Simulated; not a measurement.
Start of a relaxation of rock-salt ScAs (0 0 1) on zinc-blende InP (0 0 1) (film strained to the substrate, started from cuts of the bulks and a machine-learned relaxation; slabs In20P24 and As20Sc20, which can lie off the formulas), prepared with a machine-learned potential:

```xyz
84
Lattice="8.4287 0.0000 0.0424 0.0000 8.4287 -0.0042 -1.9661 3.8493 28.0380" Properties=species:S:1:pos:R:3 pbc="T T T"
In     0.0506     8.4309     5.6771
In     4.2731     8.4111     5.7265
In     0.0433     4.1890     5.7028
In     4.2931     4.2246     5.6985
In     6.4313     2.0217     2.7608
In     2.2418     2.1973     2.7120
In     6.4377     6.1472     2.6081
In     2.1873     6.2976     2.9061
In    -0.0407     8.4170    11.5811
In     4.1852     8.4307    11.6544
In    -0.0260     4.2090    11.6294
In     4.1896     4.2105    11.6099
In     6.3408     2.1023     8.7060
In     2.1259     2.1080     8.6480
In     6.3388     6.3259     8.6769
In     2.1302     6.3169     8.6600
In     6.2314     2.1204    14.6527
In     2.0094     2.1005    14.5475
In     6.2234     6.3269    14.5631
In     2.0114     6.3124    14.5829
P      0.1095     2.0971     4.2039
P      4.3161     2.0884     4.2530
P      0.0173     6.2999     4.2243
P      4.3818     6.3302     4.2251
P      2.2346     8.4455     1.3003
P      6.7341     8.3259     1.1933
P      2.2982     4.3220     1.3220
P      6.3148     4.0284     1.2025
P      0.0116     2.1109    10.1305
P      4.2114     2.0947    10.1531
P      0.0054     6.3050    10.1260
P      4.2238     6.3324    10.1531
P      2.1475     8.4218     7.1769
P      6.3736     8.4339     7.2114
P      2.1663     4.2162     7.1716
P      6.3675     4.2053     7.2194
P     -0.0736    10.7207    16.0059
P      4.0878    10.3591    16.0147
P     -0.1300     6.3180    16.0926
P      4.1315     6.2855    16.1059
P      2.0422     8.4097    13.0700
P      6.2908     8.4494    13.1197
P      2.0777     4.2191    13.0755
P      6.2707     4.2037    13.1122
As     1.0721     4.6385    21.3773
As     6.1183     6.3111    21.1909
As    -0.6246     9.6716    21.2605
As     4.4492     2.9761    21.3019
As     2.7427     7.9912    21.3328
As     0.4611     7.1279    18.3347
As     5.3544     8.8051    18.5654
As     6.9858     3.8373    18.6344
As     3.4494     5.5262    18.3682
As     1.9577    10.5219    18.6442
As     1.1011     4.5538    27.1085
As     6.1326     6.2734    26.8241
As    -0.7171     9.7491    26.8347
As     4.1823    11.3641    26.9999
As     2.6711     8.0731    26.8157
As     0.1840     7.1504    24.1181
As     5.2570     8.8538    24.1067
As    -1.5047     3.7895    24.2243
As     3.5589     5.4742    24.2394
As     1.8814    10.5469    24.1383
Sc     0.2375     7.1427    21.3029
Sc     5.2450     8.8380    21.3145
Sc     7.0052     3.7934    21.4336
Sc     3.5692     5.4845    21.4077
Sc     1.9069    10.5366    21.3949
Sc     0.9550     4.3449    17.4774
Sc     6.1864     6.3082    18.1836
Sc    -0.5783     9.7092    18.4355
Sc     4.4823     2.9577    18.4652
Sc     2.9987     8.2984    17.4196
Sc     0.1557     7.1668    26.9672
Sc     5.2629     8.8165    26.8614
Sc    -1.6063     3.7935    27.3586
Sc     3.6520     5.6539    27.4153
Sc     1.6514    10.3279    27.9281
Sc     1.0384     4.6190    24.1197
Sc     6.0808     6.3133    24.0318
Sc    -0.6251     9.7015    24.0644
Sc     4.3927    11.3896    24.1175
Sc     2.7111     8.0193    24.0634
```

These are PBE (plane waves to 420 eV, PAW) values and carry that method's errors. No spin–orbit coupling; the runs are not spin-polarised. Its k-point mesh 3×3×1, Fermi–Dirac width 0.05 eV.

Held fixed: cell quantities a, b, gamma; free forces relaxed under 0.04 eV/Å.

Problem. What does it relax into, and how much energy is released?

Solution. The energy falls by 2.665 eV, and the end has space group P1.

```xyz
84
Lattice="8.4288 0.0000 -0.0120 0.0000 8.4287 0.0133 -2.1448 3.9071 27.5726" Properties=species:S:1:pos:R:3 pbc="T T T"
In    -0.1140     8.3551     5.5819
In     4.1577     8.3916     5.5754
In    -0.0429     4.1563     5.5031
In     4.2097     4.1623     5.5227
In     6.2597     2.1036     2.4681
In     2.0527     2.0929     2.6280
In     6.2789     6.3469     2.5734
In     2.1234     6.1921     2.5215
In    -0.0531     8.3348    11.4933
In     4.1940     8.3869    11.5012
In    -0.0408     4.1438    11.5539
In     4.1435     4.1890    11.4673
In     6.2727     2.0539     8.5158
In     2.0446     2.0658     8.5285
In     6.2842     6.2372     8.5385
In     2.0648     6.2693     8.4900
In     6.5073     2.1564    14.4920
In     2.1769     1.8231    14.5932
In     6.1288     6.3438    14.5120
In     1.9558     6.1258    14.3595
P     -0.1096     2.0049     4.0608
P      4.2037     2.0441     4.0343
P     -0.0110     6.2951     4.0475
P      4.1830     6.3048     4.0650
P      2.0332     8.4395     1.0774
P      6.9737     8.3719     1.0274
P      1.5371     4.1214     1.2405
P      6.2679     4.2561     0.9663
P     -0.0655     2.0481    10.0352
P      4.1671     2.0672    10.0020
P     -0.0206     6.2264    10.0180
P      4.1648     6.2883     9.9922
P      2.0269     8.3991     7.0331
P      6.2450     8.3566     7.0835
P      2.0767     4.1525     6.9967
P      6.3016     4.1565     7.0227
P      0.1673    10.9577    15.9570
P      4.4298    10.3942    16.0112
P     -0.1349     5.9760    15.9941
P      3.8421     6.7218    16.0403
P      2.0659     8.2834    12.9550
P      6.2987     8.4414    13.0248
P      2.1028     3.9715    13.0073
P      6.2236     4.2459    12.9928
As     0.9318     4.7464    20.8572
As     5.9669     6.4641    20.7912
As    -0.7726     9.7734    20.8852
As     4.2807     3.0873    21.0179
As     2.6021     8.1066    20.9003
As     0.1362     7.3010    17.9229
As     5.2145     8.9886    17.8222
As     6.7172     3.8915    18.2341
As     3.3861     5.4743    17.9665
As     1.8503    10.5606    18.3148
As     0.9491     4.7892    26.6976
As     5.9855     6.3865    26.3132
As    -0.8284     9.8464    26.3048
As     4.1490    11.4050    26.5344
As     2.5696     8.1458    26.7113
As     0.1061     7.2555    23.6494
As     5.1233     8.9703    23.5926
As    -1.6046     3.9077    23.6910
As     3.4242     5.5873    23.7253
As     1.7803    10.6420    23.7447
Sc     0.0707     7.2467    20.8686
Sc     5.1211     8.9784    20.8816
Sc     6.8203     3.9052    20.9264
Sc     3.4449     5.6234    20.9350
Sc     1.7473    10.6492    20.9618
Sc     0.7862     4.5531    17.9698
Sc     5.9997     6.3602    18.0104
Sc    -0.6862     9.8720    18.1295
Sc     4.2829     3.0282    18.3524
Sc     2.7095     8.0935    18.1498
Sc    -0.0045     7.3422    26.4568
Sc     5.2047     8.8667    26.2963
Sc    -1.7016     3.8865    26.5731
Sc     3.5248     5.6153    26.4902
Sc     1.6013    10.6604    26.4246
Sc     0.8960     4.7301    23.6246
Sc     5.9882     6.4147    23.6132
Sc    -0.7600     9.7978    23.6300
Sc     4.3067    11.5116    23.7076
Sc     2.6230     8.1087    23.6997
```
